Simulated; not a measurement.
The structure below was relaxed with LDA, PAW, 420 eV (no spin-orbit coupling), at pressure 2.1 GPa.

```xyz
2
Lattice="0.0000 2.8868 2.8868 2.8868 0.0000 2.8868 2.8868 2.8868 0.0000" Properties=species:S:1:pos:R:3 pbc="T T T"
In     0.0000     0.0000     0.0000
P      1.4434     1.4434     1.4434
```

Problem. Find the space group and the Wyckoff positions.

Solution. Space group F-43m (No. 216); a = b = c = 5.7736 Å, α = β = γ = 90.00°

| atom | site | symmetry | x | y | z |
|---|---|---|---|---|---|
| In | 4a | -43m | 0.0000 | 0.0000 | 0.0000 |
| P | 4c | -43m | 0.2500 | 0.2500 | 0.2500 |

Problem. Describe the coordination.

Solution. The crystal has 8 atoms in its conventional cell. Conventional cell: a = b = c = 5.7736 Å, α = β = γ = 90.00°. In is surrounded by 4 P at 2.500 Å (tetrahedral). P sees 4 In at 2.500 Å (tetrahedral). (Neighbours: up to the widest gap in distance over summed covalent radii, below 1.35, at either atom; cation-cation and far metal-metal contacts left out.)

Load acts through the strain it causes; cell and atoms are relaxed under it. Stability against distortions was not tested. InP turns to a denser rock-salt phase under pressure, but only well above 2.1 GPa; that phase was not computed. The cell was made from InP in the zinc blende structure (space group F-43m, No. 216) by this change: pressure 2.1 GPa.
